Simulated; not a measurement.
Input and output of a self-consistent single point for a (001) slab of Li2NiO2 (cut from a parent of space group no. 164; 10 atoms in the cell) (unnamed code).

Method of the run: LDA (PW92), default PAW files made with PBE (plane waves; the unnamed code).

The change in words: vacuum of 5 angstrom (first run: 14 Å). Reference geometry:
```yaml
crystal:
  lattice:
    - [3.10547, 0.00000, 0.00000]
    - [-1.55273, 2.68942, 0.00000]
    - [0.00000, 0.00000, 22.60112]
  atoms:
    - { symbol: Li, position: [0.33333, 0.66667, 0.46845] }
    - { symbol: Li, position: [0.66667, 0.33333, 0.30972] }
    - { symbol: Ni, position: [0.00000, 0.00000, 0.38908], spin: 2.0 }
    - { symbol: O, position: [0.66667, 0.33333, 0.44100] }
    - { symbol: O, position: [0.33333, 0.66667, 0.33717] }
    - { symbol: Li, position: [0.33333, 0.66667, 0.69028] }
    - { symbol: Li, position: [0.66667, 0.33333, 0.53155] }
    - { symbol: Ni, position: [0.00000, 0.00000, 0.61092], spin: 2.0 }
    - { symbol: O, position: [0.66667, 0.33333, 0.66283] }
    - { symbol: O, position: [0.33333, 0.66667, 0.55900] }
```
(The spins are starting values, not results.)

Reference input (self-consistent single point, DFT, LDA (PW92), plane waves, default PAW files made with PBE): basis.ecutwfc = 420 eV; kpoints.mp_grid.grid = 8 8 1; hamiltonian.xc = lda; hamiltonian.pseudopotentials = {kind: paw} (the program's default PAW files); magnetization.spin_polarized = true; scf.occupations.method = fermi_dirac; scf.occupations.width = 0.02 eV. This run's input differs from it in these lines:

Unnamed-code input:
```diff
@@ -5,14 +5,14 @@
     - [-1.55273500, 2.68941600, 0.00000000]
-    - [0.00000000, 0.00000000, 22.60112000]
+    - [0.00000000, 0.00000000, 13.60112700]
   atoms:
-    - { symbol: Li, position: [0.33333300, 0.66666700, 0.46845100] }
-    - { symbol: Li, position: [0.66666700, 0.33333300, 0.30971900] }
-    - { symbol: Ni, position: [0.00000000, 0.00000000, 0.38908300], spin: 2.0 }
-    - { symbol: O, position: [0.66666700, 0.33333300, 0.44100100] }
-    - { symbol: O, position: [0.33333300, 0.66666700, 0.33716900] }
-    - { symbol: Li, position: [0.33333300, 0.66666700, 0.69028100] }
-    - { symbol: Li, position: [0.66666700, 0.33333300, 0.53154900] }
-    - { symbol: Ni, position: [0.00000000, 0.00000000, 0.61091700], spin: 2.0 }
-    - { symbol: O, position: [0.66666700, 0.33333300, 0.66283100] }
-    - { symbol: O, position: [0.33333300, 0.66666700, 0.55899900] }
+    - { symbol: Li, position: [0.33333300, 0.66666700, 0.44757500] }
+    - { symbol: Li, position: [0.66666700, 0.33333300, 0.18380800] }
+    - { symbol: Ni, position: [0.00000000, 0.00000000, 0.31568800], spin: 2.0 }
+    - { symbol: O, position: [0.66666700, 0.33333300, 0.40196100] }
+    - { symbol: O, position: [0.33333300, 0.66666700, 0.22942200] }
+    - { symbol: Li, position: [0.33333300, 0.66666700, 0.81619200] }
+    - { symbol: Li, position: [0.66666700, 0.33333300, 0.55242500] }
+    - { symbol: Ni, position: [0.00000000, 0.00000000, 0.68431200], spin: 2.0 }
+    - { symbol: O, position: [0.66666700, 0.33333300, 0.77057800] }
+    - { symbol: O, position: [0.33333300, 0.66666700, 0.59803900] }
 basis:
```

The program printed (abridged):

```
SCF iter   1: F=—  HF=-14578.994867 eV  |F-HF|=—  |Δ(HF+E_count)|=         —  Δρ=1.53e-1 (↑6.33e-2 ↓1.53e-1)  dr2=3.76e1  dr2_m=2.75e0  M=3.990 μB ∫|m|=3.994 μB  β_m=0.30  ethr=3.10e-3  ⟨swp⟩=7.5  Hψ=3944  notcnv=0  defer=5
Mixer restart at iter 1: flushing history
all-band conjugate gradients solve this SCF's bands
preconditioner: auto → Resta (q_TF=auto, 2.529 Å⁻¹)
   [... lines left out ...]
SCF iter  13: F=—  HF=-14577.363317 eV  |F-HF|=—  |Δ(HF+E_count)|=   1.44e-7  Δρ=2.30e-6 (↑2.30e-6 ↓1.79e-6)  dr2=1.67e-8  dr2_m=3.71e-10  M=4.000 μB ∫|m|=4.112 μB  β_m=0.88  ethr=4.13e-10  ⟨swp⟩=2.0  Hψ=1422  notcnv=0  defer=134
SCF iter  14: F=-14577.363317 eV  HF=-14577.363317 eV  |F-HF|=1.31e-9  |Δ(HF+E_count)|=   5.22e-8  Δρ=8.72e-7 (↑8.72e-7 ↓8.60e-7)  dr2=3.19e-9  dr2_m=1.26e-11  M=4.000 μB ∫|m|=4.112 μB  ethr=2.32e-11  ⟨swp⟩=11.6  Hψ=4858  notcnv=0
SCF 1 converged in 14 iterations: F = -14577.363317 eV  dr2 = 3.19e-9
this state was not tested for a lower state beside it, because too few of the mixer's solves of this state at the end of the SCF gave a reading for the test …
Magnetization: 4.0000 μB (38.0000 up, 34.0000 down)
Absolute magnetization: 4.1107 μB (∫|ρ↑−ρ↓|, with the PAW one-centre terms)
Spin contamination: 0.0077 ħ² per cell (⟨S²⟩ above its minimum at these occupations)
Per-site moments (μB) at R_I (Å): [(0.0067438580100207274, 0.7826144204910539), (0.005793750175437068, 0.7826144204910539), (1.4819290650350405, 0.8838784253639269), (0.21576511351663383, 0.7826144204910539), (0.21860297755464517, [...]
Free energy (F): -14577.363317 eV
   [... lines left out ...]
Fermi energy:    5.800948 eV
   [... lines left out ...]
  atom  10  O      0.00000000    -0.00000000     0.26732757
--- Stress (GPa, compression-positive) ---
       -9.124527       0.000000       0.000000
        0.000000      -9.124527      -0.000000
        0.000000      -0.000000      -7.150741
  P = ⅓ Tr σ = -8.4666 GPa (-84.666 kbar)
  The stress holds the Pulay correction. Without it, at fixed plane waves, as pw.x and ABINIT print it: P = -9.0660 GPa
```

The run converged in 14 iterations. The printed stress and pressure are averaged over the whole cell, vacuum included, so they change with the vacuum's thickness and are not a pressure of the material.

The starting cell comes from a database of computed structures (which also holds hypothetical and non-ambient phases and stackings), without a prior relaxation at this level. The slab is cut from that crystal, and its faces are unrelaxed. Its lattice was rescaled by up to half a per cent. The magnetic order is the one reached from the typed start; others were not searched systematically.

These are the values that this program gave, and no reference: magnetic slabs can end in a higher state.
